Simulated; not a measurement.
The reference is Ta$_{2}$O$_{5}$ (space group C2, No. 5; a = 5.924 Å, b = 5.076 Å, c = 5.749 Å, α = 90.00°, β = 117.45°, γ = 90.00°; a cell from a computed database, its experimental status unchecked).

Computed with PBEsol (PAW; 420 eV plane waves; spin-orbit coupling left out).

Before the change:

| Quantity | Result |
|---|---|
| Gap character | indirect, Γ → V₂ |
| Gap between the host's bands | 2.40 eV |

One thing is altered: 0.537 electrons added to each cell, a density of 7.0×10^21 cm⁻³, with a uniform compensating background at fixed cell and a 300 K Fermi–Dirac width.

Task: How does this affect the gap character?

Result: The gap character becomes indirect, M₂ → V₂ (base: indirect, Γ → V₂).

Task: What happens to the Fermi level from band edge?

Result: The Fermi level relative to the doped band's edge (positive inside the band; to 0.05 eV) comes out as +0.50 eV.

Task: Estimate the effect on the gap between the host's bands.

Result: The gap between the host's bands drops by 0.02 eV to 2.38 eV.

Task: What does the calculation give for the largest internal atomic displacement after the change?

Result: The largest internal atomic displacement amounts to 0.032 Å.

Charged cell with a jellium background: band edges are those of the host's band count, energies are not comparable with the neutral cell, and many-body gap narrowing is missing. Spin-orbit coupling, missing from the scalar runs, can matter with Ta. Whether these cells are dynamically stable was not tested.
